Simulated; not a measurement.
We consider LaLuO₃ (model structure, started from the cubic perovskite type, Pm-3m, No. 221, 5 atoms in the cell), described by dielectric-dependent PBEsol hybrid (PAW).

Numerical settings: plane-wave cutoff 460 eV, 6×6×6 k mesh, Fermi–Dirac smearing 0.01 eV, exact-exchange fraction 0.169 as found, scalar-relativistic PAW data made under PBE.

Cell (relaxed with PBEsol):

```
CELL_PARAMETERS angstrom
      4.19267     0.00000     0.00000
      0.00000     4.19267     0.00000
      0.00000     0.00000     4.19267
ATOMIC_POSITIONS crystal
  La 0.00000 0.00000 0.00000
  Lu 0.50000 0.50000 0.50000
  O  0.00000 0.50000 0.50000
  O  0.50000 0.50000 0.00000
  O  0.50000 0.00000 0.50000
```

Task: Estimate the band gap that the calculation returns.

Result: 
- band gap: 3.03 eV (on the SCF k mesh)

Note: the relaxation could raise the start's symmetry but not lower it, so the cell can be a saddle point; cell and atoms aren't relaxed at this level (pressure -0.7 GPa).

Spin–orbit coupling is not included.

Static lattice: no zero-point or thermal effects.

Computing time: around 4 core-minutes (rough).

A model structure was made by putting elements into a prototype or built by hand; it is no filed structure, need not be a known phase, and can be a saddle point held by its symmetry.

The program is a quantum-chemistry and plane-wave code.
